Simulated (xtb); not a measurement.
xtb 6.7.1, GFN2-xTB: Cd(k2OAc)(nacnac)(tmeda), 54 atoms. The geometry is a generated start, not checked to be a minimum at this level.

```
Item                      Result
-----------------  -------------
run flags                 --grad
method                  GFN2-xTB
--acc                1 (default)
--etemp (K)        300 (default)
basis functions              120
valence electrons            126
```

Charge 0 and multiplicity 1 are set for this test and not shown to be the ground state.

One run each on 1 thread. Values of broydamp tried: 0.02, 0.05, 0.1, 0.2, 0.4 (default), 0.6, 0.8, 1.

Question: Which value of broydamp needs the fewest SCC iterations, and what happens away from it?

Answer: Fewest SCC iterations, within one of each other: 0.2 with 12, 0.4 (default) with 12, 0.6 with 12, 0.8 with 13. The count rises to 19 at 0.02. All converge to one solution.

| broydamp | SCC iterations | end |
|---|---|---|
| 0.02 | 19 | same solution |
| 0.05 | 16 | same solution |
| 0.1 | 15 | same solution |
| 0.2 | 12 | same solution |
| 0.4 (default) | 12 | same solution |
| 0.6 | 12 | same solution |
| 0.8 | 13 | same solution |
| 1 | 14 | same solution |
